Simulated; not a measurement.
The reference is Tl in the hcp (Mg type) structure (space group P6_3/mmc, No. 194; a = 3.458 Å, c = 5.523 Å).

Levels (PAW): PBEsol (420 eV, spin-orbit coupling left out); r2SCAN (500 eV, scalar-relativistic without spin-orbit coupling).

The geometry is relaxed with PBEsol.

```
Property            Value
---------------  --------
PBEsol pressure  -0.1 GPa
```

Question: Predict the pressure from r2SCAN.

Answer: The pressure grows by 1.9 GPa (-0.1 GPa → 1.8 GPa).

Single points use the geometry relaxed with PBEsol. Their cutoffs differ, which shifts pressures a little. Whether these cells are dynamically stable was not tested.
